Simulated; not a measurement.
```yaml
crystal:
  lattice:
    - [17.00000, 0.00000, 0.00000]
    - [0.00000, 19.00000, 0.00000]
    - [0.00000, 0.00000, 2.68033]
  atoms:
    - { symbol: Pd, position: [0.33514, 0.50000, 0.00000] }
    - { symbol: Pd, position: [0.41333, 0.39807, 0.50000] }
    - { symbol: Pd, position: [0.41333, 0.60193, 0.50000] }
    - { symbol: Pd, position: [0.50000, 0.30228, 0.00000] }
    - { symbol: Pd, position: [0.50000, 0.50000, 0.00000] }
    - { symbol: Pd, position: [0.50000, 0.69772, 0.00000] }
    - { symbol: Pd, position: [0.58667, 0.39807, 0.50000] }
    - { symbol: Pd, position: [0.58667, 0.60193, 0.50000] }
    - { symbol: Pd, position: [0.66486, 0.50000, 0.00000] }
```

All values below come from PBE (plane waves to 420 eV, PAW). Mesh 1×1×22. No spin polarisation, so a magnetic state wasn't tested. One-dimensional cell, images about 11 Å apart. A model structure. It keeps the symmetry and period of its start, so it need not be a minimum against all distortions. Buckling under compression is shut out by symmetry and the short period.

Question: Say what this body is, and give its properties.

Answer: Bare Pd wire along [110], 9 atoms a period. An idealised model, cut from the bulk lattice.
* **largest distance between nuclei across the axis**: 7.51 Å
* **energy over the bulk Pd**: +742 meV/atom
* **PBE gap**: none (under 0.01 eV)
* **crossings of the Fermi level between Γ and the zone edge (49 points)**: 11, each for both spins (ideal conductance 11 × 2e²/h)
* **axial stiffness dF/dε**: 119 nN
